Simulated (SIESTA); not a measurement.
**SIESTA run on ZnO (P6_3mc, 4 atoms in the cell): self-consistent single point**

Method: GGA PBE, numerical atomic orbitals DZP, PseudoDojo PBE standard norm-conserving potentials (rewritten from UPF to PSML) in SIESTA 5.4.2.

The input file:

```
# files in the folder: Zn.psml O.psml (PseudoDojo PBE standard)
SystemName  ZnO
SystemLabel zno

NumberOfAtoms                4
NumberOfSpecies              2
%block ChemicalSpeciesLabel
  1 30 Zn
  2 8 O
%endblock ChemicalSpeciesLabel
LatticeConstant              3.164510 Ang
%block LatticeVectors
     1.000000000    0.000000000    0.000000000
    -0.500000000    0.866025072    0.000000000
     0.000000000    0.000000000    1.613066162
%endblock LatticeVectors
AtomicCoordinatesFormat      ScaledCartesian
%block AtomicCoordinatesAndAtomicSpecies
     0.500000500    0.288674735    0.807484790  1
    -0.000000500    0.577350337    0.000951709  1
     0.500000500    0.288674735    1.419046564  2
    -0.000000500    0.577350337    0.612513483  2
%endblock AtomicCoordinatesAndAtomicSpecies

XC.functional                GGA
XC.authors                   PBE
PAO.BasisSize                DZP
PAO.EnergyShift              0.01 Ry
MeshCutoff                   350 Ry
%block kgrid.MonkhorstPack
   10   0   0  0.0
    0  10   0  0.0
    0   0   5  0.0
%endblock kgrid.MonkhorstPack
OccupationFunction           FD
ElectronicTemperature        10 K

MaxSCFIterations             150
SCF.Mixer.Method             Pulay
SCF.Mixer.Weight             0.2
SCF.Mixer.History            6
SCF.DM.Tolerance             1.0E-04
Diag.ParallelOverK           true
WriteForces                  true
```

Output (repeated stretches shortened):

```
reinit: Reading from file input.fdf

reinit: System Name: ZnO
reinit: System Label: zno

coor:   Atomic-coordinates input format  =     Cartesian coordinates
coor:                                          (in units of alat)

siesta: Atomic coordinates (Bohr) and species
siesta:      2.99003   1.72629   4.82881  1        1
siesta:     -0.00000   3.45259   0.00569  1        2
siesta:      2.99003   1.72629   8.48598  2        3
siesta:     -0.00000   3.45259   3.66287  2        4

siesta: System type = bulk

initatomlists: Number of atoms, orbitals, and projectors:      4    64    62

siesta: ******************** Simulation parameters ****************************
redata: Spin configuration                          = none
redata: Time-Reversal Symmetry                      = T
redata: Number of Atomic Species                    =        2
redata: Mesh Cutoff                                 =   350.0000 Ry
redata: Net charge of the system                    =     0.0000 |e|
redata: Min. number of SCF Iter                     =        0
redata: Max. number of SCF Iter                     =      150
redata: SCF convergence failure will abort job
redata: SCF mix quantity                            = Hamiltonian
redata: Mix DM or H after convergence               =   F
redata: Recompute H after scf cycle                 =   F
redata: Mix DM in first SCF step                    =   T
redata: No kicks to SCF
redata: DM Mixing Weight for Kicks                  =     0.5000
redata: Require Harris convergence for SCF          =   F
redata: Harris energy tolerance for SCF             =     0.000100 eV
redata: Require DM convergence for SCF              =   T
redata: DM tolerance for SCF                        =     0.000100
redata: Require EDM convergence for SCF             =   F
redata: EDM tolerance for SCF                       =     0.001000 eV
redata: Require H convergence for SCF               =   T
redata: Hamiltonian tolerance for SCF               =     0.001000 eV
redata: Require (free) Energy convergence for SCF   =   F
redata: (free) Energy tolerance for SCF             =     0.000100 eV
redata: Using DFT-D3 dispersion                     =   F
redata: Using Saved Data (generic)                  =   F
redata: Method of Calculation                       = Diagonalization
redata: Electronic Temperature                      =    10.0000 K
redata: Number of TDED substeps                     =        3
redata: Dynamics option                             = Single-point calculation
redata: Save all siesta data in one NC              =   F
redata: ***********************************************************************

%block SCF.Mixers
  Pulay
%endblock SCF.Mixers

%block SCF.Mixer.Pulay
  # Mixing method
  method pulay
  variant stable

  # Mixing options
  weight 0.2000
  weight.linear 0.2000
  history 6
%endblock SCF.Mixer.Pulay

DM_history_depth set to one: no extrapolation allowed by default for geometry relaxation
Size of DM history Fstack: 1
Total number of electrons:    52.000000
Total ionic charge:    52.000000

* ProcessorY, Blocksize:    1  65

* Orbital distribution balance (max,min):    64    64

k-point displ. along   1 input, could be:     0.00    0.50
k-point displ. along   2 input, could be:     0.00    0.50
 Kpoints in:          300 . Kpoints trimmed:          260

siesta: k-grid: Number of k-points = 260
siesta: k-points from Monkhorst-Pack grid
siesta: k-cutoff (effective) =    12.761 Ang
siesta: k-point supercell and displacements
siesta: k-grid:    10     0     0      0.000
siesta: k-grid:     0    10     0      0.000
siesta: k-grid:     0     0     5      0.000

diag: Algorithm                                     = D&C
diag: Parallel over k                               =   F
diag: Use parallel 2D distribution                  =   F
diag: Parallel block-size                           = 65
diag: Parallel distribution                         =     1 x     1
diag: Used triangular part                          = Lower
diag: Absolute tolerance                            =  0.100E-15
diag: Orthogonalization factor                      =  0.100E-05
diag: Memory factor                                 =  1.0000

superc: Internal auxiliary supercell:     5 x     5 x     5  =     125
superc: Number of atoms, orbitals, and projectors:    500   8000   7750

                        Single-point calculation

superc: Internal auxiliary supercell:     5 x     5 x     5  =     125
superc: Number of atoms, orbitals, and projectors:    500   8000   7750

outcell: Unit cell vectors (Ang):
        3.164510    0.000000    0.000000
       -1.582255    2.740545    0.000000
        0.000000    0.000000    5.104564

outcell: Cell vector modules (Ang)   :    3.164510    3.164509    5.104564
outcell: Cell angles (23,13,12) (deg):     90.0000     90.0000    120.0000
outcell: Cell volume (Ang**3)        :     44.2692
new_DM -- step:     1
Initializing Density Matrix...

Attempting to read DM from file... Failed...
DM filled with atomic data:

InitMesh: MESH = 32 x 32 x 60 = 61440
InitMesh: Mesh cutoff (required, used) =   350.000   376.815 Ry

stepf: Fermi-Dirac step function

        iscf     Eharris(eV)        E_KS(eV)     FreeEng(eV)     dDmax    Ef(eV) dHmax(eV)
   scf:    1   -12196.452753   -12244.585623   -12244.585653  1.041922  0.397495 26.578843
   scf:    2   -12287.751705   -12270.424886   -12270.424886  0.400005 -1.574121  9.855734
   scf:    3   -12274.884557   -12273.277301   -12273.277301  0.218796 -1.574100  3.010487
   scf:    4   -12272.254959   -12272.809560   -12272.809560  0.086537 -1.874281  5.564149
   scf:    5   -12273.777504   -12273.449436   -12273.449436  0.185426 -2.285298  0.145984
   scf:    6   -12273.449270   -12273.449658   -12273.449658  0.008610 -2.349326  0.086683
   scf:    7   -12273.450093   -12273.449923   -12273.449923  0.002331 -2.338215  0.019416
   scf:    8   -12273.449946   -12273.449937   -12273.449937  0.000606 -2.335167  0.007372
   scf:    9   -12273.449940   -12273.449939   -12273.449939  0.000236 -2.335752  0.001102
   scf:   10   -12273.449939   -12273.449939   -12273.449939  0.000103 -2.336419  0.001599
   scf:   11   -12273.449939   -12273.449939   -12273.449939  0.000055 -2.336049  0.000010

SCF Convergence by DM+H criterion
max |DM_out - DM_in|         :     0.0000549489
max |H_out - H_in|      (eV) :     0.0000102944
SCF cycle converged after 11 iterations

Using DM_out to compute the final energy and forces

siesta: E_KS(eV) =           -12273.4499

siesta: E_KS - E_eggbox =    -12273.4499

siesta: Atomic forces (eV/Ang):
     1   -0.000223    0.000132    0.053622
     2    0.000223   -0.000132    0.053622
     3   -0.000045    0.000031   -0.039355
     4    0.000045   -0.000031   -0.039355
   Tot    0.000000    0.000000    0.028533
   Max    0.053622
   Res    0.027155    sqrt( Sum f_i^2 / 3N )
   Max    0.053622    constrained

Stress tensor Voigt[x,y,z,yz,xz,xy] (kbar):     -121.19     -120.82     -113.25       -0.00        0.00        0.32
(Free)E + p*V (eV/cell)   -12270.1780
Target enthalpy (eV/cell)   -12273.4499

siesta: Program's energy decomposition (eV):
siesta: Ebs     =     -1785.753020
siesta: Eions   =     14309.421214
siesta: Ena     =       540.240188
siesta: Ekin    =      5673.541007
siesta: Enl     =     -2780.256135
siesta: Eso     =         0.000000
siesta: Edftu   =         0.000000
siesta: DEna    =        52.924598
siesta: DUscf   =         6.617853
siesta: DUext   =         0.000000
siesta: Ex      =     -1378.688257
siesta: Ec      =       -78.407978
siesta: Exc     =     -1457.096236
siesta: Eharris =    -12273.449939
siesta: Etot    =    -12273.449939
siesta: FreeEng =    -12273.449939

siesta: Atomic forces (eV/Ang):
siesta:      1   -0.000223    0.000132    0.053622
siesta:      2    0.000223   -0.000132    0.053622
siesta:      3   -0.000045    0.000031   -0.039355
siesta:      4    0.000045   -0.000031   -0.039355
siesta: ----------------------------------------
siesta:    Tot    0.000000    0.000000    0.028533

siesta: Stress tensor (static) (eV/Ang**3):
siesta:    -0.075639    0.000201    0.000000
siesta:     0.000201   -0.075408   -0.000000
siesta:     0.000000   -0.000000   -0.070685

siesta: Cell volume =         44.269240 Ang**3

siesta: Pressure (static):
siesta:                Solid            Molecule  Units
siesta:           0.00080499          0.00081979  Ry/Bohr**3
siesta:           0.07391072          0.07526991  eV/Ang**3
siesta:         118.41803234        120.59569452  kBar
```

The run converged in 11 iterations.

The starting cell comes from a database of computed structures (which also holds hypothetical and non-ambient phases and stackings), without a prior relaxation at this level. Its lattice was rescaled by a random factor within 2.5 % of one. Values carry the incompleteness of an atom-centred basis. With a pressure of about 12 GPa the cell is away from its equilibrium volume at this level.
